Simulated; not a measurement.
Input:

```
TiPO3
1.0
    2.40804     1.39028     6.55329
   -2.40804     1.39028     6.55329
    0.00000    -2.78056     6.55329
Ti P O
2 2 6
Direct
  0.16700   0.16700   0.16700
  0.83300   0.83300   0.83300
  0.40350   0.40350   0.40350
  0.59650   0.59650   0.59650
  0.74774   0.13680   0.44066
  0.25226   0.86320   0.55934
  0.13680   0.44066   0.74774
  0.86320   0.55934   0.25226
  0.44066   0.74774   0.13680
  0.55934   0.25226   0.86320
```

Spin-polarised, with starting moments of sign Ti+ Ti+ P0 P0 O0 O0 O0 O0 O0 O0.

Method: PBEsol/PAW, without spin-orbit coupling. Γ-centred 11×11×11 mesh, Fermi–Dirac width 0.05 eV.

Question: Predict the band gap and largest site moment.

Answer: 
* **Band gap**: zero
* **Largest site moment**: 0.61 μB

Other magnetic orders, which the real material may have, were not ruled out. No phonon test of stability was made. No Hubbard U is applied, and correlation can decide whether such a compound is a metal. The cell was made from TiGeO3 by this change: Ge → P; the result is a hypothetical phase, not in the database extracts checked. No dispersion term is included in the PBEsol runs.
